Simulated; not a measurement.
```yaml
crystal:
  lattice:
    - [4.02922, 0.00000, 0.00000]
    - [0.00000, 5.69814, 0.00000]
    - [0.00000, 0.00000, 29.67423]
  atoms:
    - { symbol: Mg, position: [0.00000, 0.00695, 0.00228] }
    - { symbol: S, position: [0.50000, 0.25417, 0.00152] }
    - { symbol: Mg, position: [0.50000, 0.50608, 0.06913] }
    - { symbol: S, position: [0.00000, 0.75503, 0.06965] }
    - { symbol: Mg, position: [0.00000, 0.00592, 0.13735] }
    - { symbol: S, position: [0.50000, 0.25587, 0.13713] }
    - { symbol: Mg, position: [0.50000, 0.50552, 0.20511] }
    - { symbol: S, position: [0.00000, 0.75549, 0.20511] }
    - { symbol: Mg, position: [0.00000, 0.00592, 0.27286] }
    - { symbol: S, position: [0.50000, 0.25587, 0.27309] }
    - { symbol: Mg, position: [0.50000, 0.50608, 0.34109] }
    - { symbol: S, position: [0.00000, 0.75503, 0.34057] }
    - { symbol: Mg, position: [0.00000, 0.00695, 0.40794] }
    - { symbol: S, position: [0.50000, 0.25417, 0.40870] }
    - { symbol: Mg, position: [0.50000, 0.48212, 0.47927] }
    - { symbol: Se, position: [0.00000, 0.75610, 0.48016] }
    - { symbol: Mg, position: [0.00000, 0.98306, 0.55525] }
    - { symbol: Se, position: [0.50000, 0.25621, 0.55473] }
    - { symbol: Mg, position: [0.50000, 0.48292, 0.62993] }
    - { symbol: Se, position: [0.00000, 0.75536, 0.63017] }
    - { symbol: Mg, position: [0.00000, 0.98350, 0.70511] }
    - { symbol: Se, position: [0.50000, 0.25590, 0.70511] }
    - { symbol: Mg, position: [0.50000, 0.48292, 0.78029] }
    - { symbol: Se, position: [0.00000, 0.75536, 0.78005] }
    - { symbol: Mg, position: [0.00000, 0.98306, 0.85497] }
    - { symbol: Se, position: [0.50000, 0.25621, 0.85549] }
    - { symbol: Mg, position: [0.50000, 0.48212, 0.93095] }
    - { symbol: Se, position: [0.00000, 0.75610, 0.93006] }
```

Values marked by level come from PBE (plane waves to 420 eV, PAW); HSE06 (plane waves to 420 eV, PAW). Geometries and values that name no level are of the first. No spin–orbit coupling; PBE gaps are too small against experiment. Its k-point mesh 6×4×1, Fermi–Dirac width 0.01 eV. HSE06 ran on meshes of its own (5×4×5); its edges and gaps are taken over the mesh and over extra points off it, mostly where PBE has its edges.

This cell holds two materials in layers. Name them, and give its gap and valence-band offset.

A (110) superlattice of 7 layers of MgS and 7 of MgSe (both in the zinc blende type), in-plane lattice that of MgS; the cell holds Mg14S7Se7 (MgS and MgSe held in this type, which need not be the stable form). Offsets are the edge of MgSe less that of MgS.
```
Item                                                                                    Result
-----------------------------------------------------------------------  ---------------------
strain of bulk MgSe held on this lattice, in plane and along the normal  -4.95 %, then +5.06 %
PBE gap of the superlattice over the mesh and listed points off it                     2.45 eV
valence offset, MgSe less MgS (PBE)                                                   +0.87 eV
valence offset, MgSe less MgS (HSE06 edges on the PBE line-up)                        +0.96 eV
```
